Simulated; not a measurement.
Reference: GeO2 (P4_2/mnm), PBEsol, rigid bands (plane waves, PAW, scalar-relativistic); axes and stresses refer to this cell.

```
CELL_PARAMETERS angstrom
      4.42795     0.00000     0.00000
      0.00000     4.42795     0.00000
      0.00000     0.00000     2.88421
ATOMIC_POSITIONS crystal
  Ge 0.50000 0.50000 0.50000
  Ge 0.00000 0.00000 0.00000
  O  0.69369 0.69369 0.00000
  O  0.30631 0.30631 0.00000
  O  0.80631 0.19369 0.50000
  O  0.19369 0.80631 0.50000
```

The hole conductivity mass is 1.36 mₑ, the electron conductivity mass comes out as 0.24 mₑ and the band gap comes out as 1.56 eV.

Problem. Change: spin-orbit coupling switched on. What happens to hole conductivity mass, electron conductivity mass, band gap?

Solution. hole conductivity mass moves little, to 1.36 mₑ; electron conductivity mass moves little, to 0.24 mₑ; band gap moves little, to 1.57 eV.

Masses are for dilute carriers at 300 K, harmonic means over directions unless an axis is named. Spin-orbit coupling is left out unless a row names it.
